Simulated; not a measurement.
**hexagonal La2O3 (0 0 1) on 3C silicon carbide (1 1 1) (film strained to the substrate, faces as cut)**

A periodic stack without vacuum, hexagonal La2O3 (0 0 1) on 3C silicon carbide (1 1 1) (film strained to the substrate, faces as cut): substrate slab C42Si42, film La16O16, surface cells [[1, -3], [2, 1]] and [[0, -2], [2, 2]], film strained by +4.0 and +4.0 %, faces Si/C and La/La as cut (with La on both faces the film is short of oxygen against La2O3, so this is not a stoichiometric oxide film).

The start was prepared with a machine-learned potential, and the result is one local minimum, with the in-plane cell held and forces under 0.04 eV/Å; the film can end far from its bulk form.

Computed with PBE (plane waves to 420 eV, PAW). No spin–orbit coupling; PBE gaps are too small against experiment. Its k-point mesh 3×3×1, Fermi–Dirac width 0.05 eV.

The interface area comes out as 58.1 Å² and the period is 26.98 Å. The gaps between the outermost planes at the two interfaces is 1.72 and 2.30 Å and the La–Si contacts across the interfaces within 1.22 times the sum of covalent radii is 26, mean 3.27 Å. The C–La contacts across the interfaces within 1.22 times the sum of covalent radii is 15, mean 2.80 Å. The two interfaces are unlike. The structure was relaxed without spin polarisation; a spin-polarised run at this geometry keeps a moment and lies 0.07 eV per cell lower.

```xyz
116
Lattice="8.1942 0.0001 -0.0233 -4.0970 7.0962 0.0625 -1.7341 1.7108 26.9943" Properties=species:S:1:pos:R:3 pbc="T T T"
C     -1.4181     6.4407     1.8774
C      7.8906     0.2892     1.7929
C      5.0197     1.3079     2.0203
C      2.0711     2.3687     2.0303
C     -0.7982     3.3355     2.0063
C      4.4542     4.3159     1.8389
C      1.4678     5.3424     2.0271
C      0.9207     3.6634     4.5356
C     -2.0041     4.6884     4.4520
C      3.2746     5.6815     4.4457
C      0.3258     6.6973     4.5126
C      1.4927     0.6127     4.4253
C      6.7884     1.6277     4.4533
C      3.8522     2.6574     4.4758
C      3.2656     0.9429     6.9737
C      0.3486     1.9473     7.0055
C      5.6204     2.9696     6.9790
C      2.6911     3.9880     7.0101
C     -0.2502     4.9946     7.0278
C     -3.1687     6.0071     7.0262
C      2.1005     7.0146     7.0157
C      1.5193     5.3108     9.5441
C     -1.4100     6.3278     9.5568
C     -4.3338     7.3412     9.5753
C      5.0381     1.2573     9.4933
C      2.1097     2.2777     9.5195
C     -0.8179     3.2848     9.5437
C      4.4561     4.3003     9.5298
C      3.8810     2.5872    12.0274
C      0.9386     3.6026    12.0749
C     -1.9757     4.6152    12.0956
C      3.2861     5.6326    12.0623
C      0.3518     6.6434    12.0592
C     -2.5691     7.6689    12.0797
C      6.7979     1.5855    12.0450
C      2.1033     6.9481    14.5728
C      3.2916     0.8778    14.6248
C      0.3770     1.8859    14.6654
C      5.6197     2.9081    14.6662
C      2.7315     3.9198    14.5513
C     -0.2090     4.9552    14.6844
C     -3.1569     5.9762    14.6021
Si    -0.2675     5.0142     1.3052
Si    -3.1852     6.0427     1.2447
Si     1.9422     7.0047     1.3189
Si     3.2804     1.1430     1.3379
Si     0.3751     2.0137     1.2847
Si     5.7072     2.9086     1.3213
Si     2.6169     4.0349     1.2982
Si     2.0822     2.3286     3.8872
Si    -0.8158     3.3273     3.8796
Si     4.4404     4.3254     3.7867
Si     1.4952     5.3413     3.8918
Si    -1.4154     6.3899     3.8238
Si    -4.3646     7.3802     3.8289
Si     5.0214     1.2979     3.8719
Si     0.3331     6.6840     6.4036
Si     1.5069     0.6005     6.3380
Si     6.7913     1.6138     6.3465
Si     3.8578     2.6434     6.3659
Si     0.9271     3.6484     6.4063
Si    -2.0005     4.6675     6.3717
Si     3.2759     5.6730     6.3623
Si     2.6966     3.9724     8.9034
Si    -0.2409     4.9786     8.9209
Si    -3.1649     5.9939     8.9271
Si     2.1070     7.0019     8.9168
Si     3.2738     0.9271     8.8741
Si     0.3504     1.9369     8.8984
Si     5.6240     2.9557     8.8804
Si     5.0478     1.2433    11.3920
Si     2.1134     2.2672    11.4133
Si    -0.8128     3.2722    11.4452
Si     4.4587     4.2917    11.4307
Si     1.5324     5.2945    11.4432
Si    -1.4054     6.3086    11.4506
Si    -4.3334     7.3246    11.4751
Si     3.2905     5.6188    13.9818
Si     0.3182     6.6357    13.9436
Si    -2.5354     7.6797    13.9627
Si     6.7848     1.5283    13.9609
Si     3.8889     2.5326    13.9158
Si     0.9952     3.5944    13.9888
Si    -1.9989     4.6456    14.0123
La     1.4525     2.2850    19.6129
La     5.3661     1.9769    19.6229
La    -0.9588     5.6932    19.6216
La     3.3149     5.7017    19.5850
La     3.6010     3.3057    16.7199
La    -0.7868     3.2523    16.4098
La     1.1147     6.6602    16.7399
La    -2.9260     7.0697    16.7583
O     -0.7778     8.1989    18.1913
O     -5.1193     7.6115    17.9383
O      1.7488     4.4709    17.9903
O     -3.0585     4.9060    18.0070
La     1.3306     1.4064    25.8242
La     5.8279     2.2305    25.7998
La    -0.8901     5.5190    25.5936
La     2.6677     5.5285    25.8968
La     3.4649     3.3368    22.6618
La    -0.7418     3.2468    22.6526
La     1.1073     6.7185    22.6464
La    -2.8707     6.9822    22.6422
O     -1.1710     7.5722    24.2033
O     -4.5890     8.4490    24.2738
O      1.0428     4.8617    24.1799
O     -2.3642     4.0470    24.2316
O      1.4310     2.2700    21.9690
O      5.3683     2.0038    22.0001
O     -0.9245     5.6227    21.9134
O      3.3135     5.6573    22.1591
O      3.4901     3.3402    20.2895
O     -0.7803     3.2643    19.9753
O      1.1577     6.7602    20.2368
O     -2.8673     7.0243    20.2310
```
